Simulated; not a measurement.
Start of a relaxation of (Sc,Ti)Al3 alloy cell Al24ScTi7 (Cu3Au (L1_2) type start), prepared with a machine-learned potential:

```
CELL_PARAMETERS angstrom
      7.98311     0.00000     0.00000
      0.00000     7.98311     0.00000
      0.00000     0.00000     7.98311
ATOMIC_POSITIONS crystal
  Ti 0.00000 0.00000 0.00000
  Ti 0.00000 0.00000 0.50000
  Ti 0.00000 0.50000 0.00000
  Sc 0.00000 0.50000 0.50000
  Ti 0.50000 0.00000 0.00000
  Ti 0.50000 0.00000 0.50000
  Ti 0.50000 0.50000 0.00000
  Ti 0.50000 0.50000 0.50000
  Al 0.25148 0.00000 0.24852
  Al 0.25148 0.00000 0.75148
  Al 0.25561 0.50000 0.24439
  Al 0.25561 0.50000 0.75561
  Al 0.74852 0.00000 0.24852
  Al 0.74852 0.00000 0.75148
  Al 0.74439 0.50000 0.24439
  Al 0.74439 0.50000 0.75561
  Al 0.00000 0.24439 0.24439
  Al 0.00000 0.24439 0.75561
  Al 0.00000 0.75561 0.24439
  Al 0.00000 0.75561 0.75561
  Al 0.50000 0.24852 0.24852
  Al 0.50000 0.24852 0.75148
  Al 0.50000 0.75148 0.24852
  Al 0.50000 0.75148 0.75148
  Al 0.25148 0.24852 0.00000
  Al 0.25561 0.24439 0.50000
  Al 0.25148 0.75148 0.00000
  Al 0.25561 0.75561 0.50000
  Al 0.74852 0.24852 0.00000
  Al 0.74439 0.24439 0.50000
  Al 0.74852 0.75148 0.00000
  Al 0.74439 0.75561 0.50000
```

Method: PBE (plane waves to 420 eV, PAW). No spin–orbit coupling; the runs are not spin-polarised. Its k-point mesh 4×4×4, Fermi–Dirac width 0.05 eV.

Held fixed: nothing of the cell; free forces relaxed under 0.03 eV/Å.

Q: What does it relax into, and how much energy is released?

A: The energy falls by 0.068 eV, and the end has space group Pm-3m, which the start had and the run cannot lower.

```
CELL_PARAMETERS angstrom
      7.99168     0.00000     0.00000
      0.00000     7.99168     0.00000
      0.00000     0.00000     7.99168
ATOMIC_POSITIONS crystal
  Ti 0.00000 0.00000 0.00000
  Ti 0.00000 0.00000 0.50000
  Ti 0.00000 0.50000 0.00000
  Sc 0.00000 0.50000 0.50000
  Ti 0.50000 0.00000 0.00000
  Ti 0.50000 0.00000 0.50000
  Ti 0.50000 0.50000 0.00000
  Ti 0.50000 0.50000 0.50000
  Al 0.25068 0.00000 0.24932
  Al 0.25068 0.00000 0.75068
  Al 0.25259 0.50000 0.24741
  Al 0.25259 0.50000 0.75259
  Al 0.74932 0.00000 0.24932
  Al 0.74932 0.00000 0.75068
  Al 0.74741 0.50000 0.24741
  Al 0.74741 0.50000 0.75259
  Al 0.00000 0.24741 0.24741
  Al 0.00000 0.24741 0.75259
  Al 0.00000 0.75259 0.24741
  Al 0.00000 0.75259 0.75259
  Al 0.50000 0.24932 0.24932
  Al 0.50000 0.24932 0.75068
  Al 0.50000 0.75068 0.24932
  Al 0.50000 0.75068 0.75068
  Al 0.25068 0.24932 0.00000
  Al 0.25259 0.24741 0.50000
  Al 0.25068 0.75068 0.00000
  Al 0.25259 0.75259 0.50000
  Al 0.74932 0.24932 0.00000
  Al 0.74741 0.24741 0.50000
  Al 0.74932 0.75068 0.00000
  Al 0.74741 0.75259 0.50000
```
